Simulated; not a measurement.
Ag on the (0001) surface of wurtzite GaN (2x2 N adatom at H3; a constructed slab, bottom: 3 H on 4 bottom sites), one in a cell of 36 Å², energies for each. Energies are against an atom of fcc Ag, without zero-point or thermal terms; each row is named by its start (#2, #3: further inequivalent places of a kind).

Host crystal: wurtzite GaN, with a band gap (PBE, scalar-relativistic without spin-orbit coupling).

Level of theory: PBE (plane waves to 420 eV, PAW).

Set-up: 45 atoms, 13.4 Å thick at the start with caps and adatoms under the adsorbate (thin: gaps and levels are the slab's own); mesh 4x4x1; 0.01 eV smearing; dipole correction on; 23 atoms held, the rest relaxed; each run with such symmetry as its start has; spin-polarised, no spin-orbit, no U, no dispersion correction.

A negative adsorption energy means that the adsorbate is more stable on the surface than in its reference. Heights count from the host atoms within 0.3 Å of the top one. Moments of ungapped slabs depend on the mesh.

| starting site | E_ads (eV) | height (Å) | nearest host atom (Å) | bonded to | change of the vacuum step (eV) | lateral drift (Å) | moment (μB) |
|---|---|---|---|---|---|---|---|
| top N | 1.08 | 2.08 | N 2.08 | N | -1.83 | 0.0 | 0.0 |
| over Ga at depth 1.1 Å | 1.08 | 1.54 | N 2.11 | Ga + N | -1.51 | 0.3 | 0.1 |
| over Ga at depth 1.1 Å #2 | 1.08 | 1.53 | N 2.11 | Ga + N | -1.51 | 0.3 | 0.1 |
| hollow N-N-N over Ga at depth 1.8 Å | 1.19 | 1.26 | Ga 2.48 | Ga | -1.42 | 0.0 | 1.0 |
